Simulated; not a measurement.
**Response to strain in Y**

Base system: Y in the hcp (Mg type) structure (space group P6_3/mmc, No. 194; relaxed with 0.1 eV smearing).

```xyz
2
Lattice="3.6523 0.0000 0.0000 -1.8262 3.1630 0.0000 0.0000 0.0000 5.7029" Properties=species:S:1:pos:R:3 pbc="T T T"
Y      1.8262     1.0543     4.2772
Y      0.0000     2.1087     1.4257
```

Cartesian axes are those of the cell as printed.

Strains are applied to the cell and any free atomic positions relax.

All numbers come from Kohn–Sham DFT with the PBE functional, run with PAW and 420 eV plane waves, no SOC.

Notes on the quantities. energy relative to the base: free energy F.

```tsv
uniaxial strain ε_xx (%)	energy relative to the base (meV/atom)
0	0.0
0.5	0.2
1	0.7
1.5	?
2	3.0
2.5	4.6
3	6.5
```

Question: Fit ΔE = Aε² + Bε³ (ε in %) to the rows shown and predict the withheld row.

Answer: Least squares on the printed values gives A = 0.787 and B = -0.021 meV/atom (largest residual 0.1 meV/atom); this predicts 1.7 meV/atom, and the run gives 1.7 meV/atom, in agreement.

Whether these cells are dynamically stable was not tested. The final runs are not spin-polarised.
